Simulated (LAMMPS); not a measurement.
Film growth with the substrate temperature varied; first case: 320 Ge atoms arriving one at a time, 3 ps apart with 0.2 eV each, on 1157 Å² of the (001) face of Ge (diamond structure) held at 240 K.

Method: classical MD, pair style tersoff, file SiCGe.tersoff (SiCGe.tersoff-Si(D)-Ge) (LAMMPS).

| T (K) | crystalline share | film | roughness | height | below the old surface |
|---|---|---|---|---|---|
| 240 | 0.092 | disordered | 1.8 Å | 8.2 Å | 0 of 316 |
| 420 | 0.073 | disordered | 1.9 Å | 7.8 Å | 0 of 319 |
| 610 | 0.041 | disordered | 1.9 Å | 7.7 Å | 2 of 318 |
| 790 | 0.072 | disordered | 1.9 Å | 7.0 Å | 6 of 314 |

Caution: growth rates of MD are many orders above those of real deposition.

Caution: the (001) face starts bulk-cut, without dimer rows.
